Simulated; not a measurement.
Base system: W in the bcc (W type) structure (space group Im-3m, No. 229; a = 3.169 Å).

The other end (x = 1) is Ta in the bcc (W type) structure (space group Im-3m, No. 229): 18.05 Å³/atom, gap zero.

Method: plane-wave PAW DFT at the r2SCAN level (unnamed code 500 eV), no spin-orbit coupling.

For the base:

| Property | Value |
|---|---|
| Volume per atom | 15.92 Å³ |

The change: a fraction x = 0.75 of the W sites is given to Ta, ordered in a cell of 4 atoms (starting symmetry R-3m) and fully relaxed.

Starting cell:

```yaml
crystal:
  lattice:
    - [-1.63600, 1.63600, 1.63600]
    - [-1.63600, -4.90800, 1.63600]
    - [4.90800, 1.63600, 1.63600]
  atoms:
    - { symbol: Ta, position: [0.00000, 0.00000, 0.00000] }
    - { symbol: W, position: [0.50000, 0.50000, 0.00000] }
    - { symbol: Ta, position: [0.00000, 0.50000, 0.50000] }
    - { symbol: Ta, position: [0.50000, 0.00000, 0.50000] }
```

Task: What does the calculation give for the mixing energy after the change?

Result: The mixing energy amounts to -0.03 eV/atom (to 0.01 eV only: unlike meshes or grids).

Task: Estimate the effect on the volume per atom.

Result: The volume per atom rises by 1.46 Å³ (15.92 Å³ → 17.38 Å³).

Each cell is one ordered arrangement of few atoms, which overstates ordering effects compared with a random alloy. No phonon test of stability was made. All final runs are without spin polarisation. An odd electron count without spin: Ta3W.
